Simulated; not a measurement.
## How a calculation on a (110) slab of ZnSe (cut from a parent of space group no. 216; 16 atoms in the cell) responds to its settings

```xyz
16
Lattice="5.5929 0.0000 0.0000 0.0000 7.9096 0.0000 0.0000 0.0000 22.0085" Properties=species:S:1:pos:R:3 pbc="T T T"
Zn     0.0000     4.9435    10.0028
Zn     2.7965     2.9661     8.0000
Zn     2.7965     6.9209     8.0000
Zn     0.0000     0.9887    10.0028
Zn     0.0000     0.9887    14.0085
Zn     2.7965     6.9209    12.0057
Zn     2.7965     2.9661    12.0057
Zn     0.0000     4.9435    14.0085
Se     4.1947     4.9435     8.0000
Se     1.3982     6.9209    10.0028
Se     1.3982     2.9661    10.0028
Se     4.1947     0.9887     8.0000
Se     4.1947     0.9887    12.0057
Se     1.3982     2.9661    14.0085
Se     1.3982     6.9209    14.0085
Se     4.1947     4.9435    12.0057
```

Base run A: the program with PBE, PAW files, self-consistent single point.

Its settings: kpoints.mp_grid.grid = 5 3 1; hamiltonian.xc = pbe; hamiltonian.pseudopotentials = {kind: paw} (the program's default PAW files); scf.occupations.method = fermi_dirac; scf.occupations.width = 0.1 eV; efield.axis = 3; efield.dipole_correction = true.

The starting cell comes from a database of computed structures (which also holds hypothetical and non-ambient phases and stackings), without a prior relaxation at this level. The slab is cut from that crystal, and its faces are unrelaxed. Its lattice was rescaled in the plane by a random factor within 2.5 % of one. Spin polarisation is off, though cut faces can carry moments; a gap of a slab can lie between surface states. In the base run, forces exceed 1 eV/Å.

ΔF is the free energy per atom less that of run A. 

Run A gave: largest force (eV/Å) 1.183; gap on the mesh (eV) 1.167; iterations 11.

Runs:
- B: scf.mixing.algorithm, scf.mixing.beta = broyden, 0.02
- C: scf.mixing.algorithm, scf.mixing.beta = broyden, 0.05
- D: scf.mixing.algorithm, scf.mixing.beta = broyden, 0.1
- E: scf.mixing.algorithm, scf.mixing.beta = broyden, 0.2
- F: scf.mixing.algorithm, scf.mixing.beta = broyden, 0.3
- G: scf.mixing.algorithm, scf.mixing.beta = broyden, 0.5
- H: scf.mixing.algorithm, scf.mixing.beta = broyden, 0.7
- I: scf.mixing.algorithm, scf.mixing.beta = broyden, 0.9
- J: scf.mixing.algorithm, scf.mixing.beta = broyden, 1

Q: Which runs reach the base run's state, and which is quickest in iterations?

A: Runs B, C, D, E, F, G, H, I, J reached the same state as A (within 1 meV/atom). The fewest iterations to that state were 11 (A); the most were 28.

| run | ΔF (meV/atom) | largest force (eV/Å) | gap on the mesh (eV) | iterations |
|---|---|---|---|---|
| A | 0.00 | 1.183 | 1.167 | 11 |
| B | 0.00 | 1.183 | 1.167 | 28 |
| C | 0.00 | 1.183 | 1.167 | 26 |
| D | 0.00 | 1.183 | 1.167 | 17 |
| E | 0.00 | 1.183 | 1.167 | 15 |
| F | 0.00 | 1.183 | 1.167 | 12 |
| G | 0.00 | 1.183 | 1.167 | 12 |
| H | 0.00 | 1.183 | 1.167 | 12 |
| I | 0.00 | 1.183 | 1.167 | 12 |
| J | 0.00 | 1.183 | 1.167 | 13 |

Keys are those of the program.
